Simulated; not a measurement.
Start from InAs in the zinc blende structure (space group F-43m, No. 216; a = 6.186 Å). Axes: x, y, z lie along the cube axes.

Structures relaxed with PBE/PAW, no spin-orbit coupling.

Base:

Simulated powder pattern, Co Kα, λ = 1.79026 Å (kinematic, ideal powder, no thermal factors, no anomalous dispersion; the 8 strongest lines at most, above 2 %, up to 2θ = 90°):

```tsv
2θ (°)	I/Imax (%)	hkl
29.03	100	(111)
33.64	4.0	(200)
48.32	72	(220)
57.36	45	(311)
70.73	12	(400)
78.20	19	(331)
```

One thing is altered: biaxial strain −0.83 %, plane normal [111], relaxed out of plane (Cartesian); in-plane vectors clamped, the third vector and the atoms free.

How do the reflections move or split?


Simulated powder pattern, Co Kα, λ = 1.79026 Å (kinematic, ideal powder, no thermal factors, no anomalous dispersion; the 8 strongest lines at most, above 2 %, up to 2θ = 90°):

```csv
2θ (°),d (Å),I/Imax (%),hkl
28.88,3.589,33,(1 -1 1)
29.23,3.547,100,(111)
48.29,2.188,49,(202)
48.75,2.169,47,(220)
57.25,1.868,16,(3 -1 1)
57.66,1.856,29,(311)
57.86,1.851,15,(131)
71.05,1.540,16,(400)
```

The indices refer to the base's conventional cell; one index is shown for lines that coincide. The space group is now R3m (No. 160).

Stability against distortions was not tested. All final runs are without spin polarisation.
